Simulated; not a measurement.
Si interstitial started as a split pair with Si in metastable 2H silicon carbide (the name describes the start): one set of geometries, relaxed with PBE, evaluated (PAW, plane waves to 420 eV, 500 eV under r2SCAN) with PBE, r2SCAN.

Set-up: 96-site cell; 2×2×2 shifted k-points; start: split with Si; charged states image-corrected; finite-size errors of tenths of an eV; flagged in the runs: a host whose relaxation on this sampling wasn't shown to rest, a strain field that reaches the edge of the cell. The PBE levels are formal crossings: ε(+2/+1) lies above ε(+1/0) and beyond the host gap, so among these three charges +1 is never the most stable.

```tsv
quantity	PBE	r2SCAN
host gap (eV)	2.31	[?]
ε(+2/+1) above the VBM (eV)	2.57	not settled
ε(+1/0) above the VBM (eV)	1.22	not settled
neutral formation energy against silicon (eV)	9.56	[?]
```

### Question
Given the lower rungs, what does r2SCAN give?

### Answer

- host gap (eV), r2SCAN: 2.68
- neutral formation energy against silicon (eV), r2SCAN: 10.13

The program is an electronic-structure code.
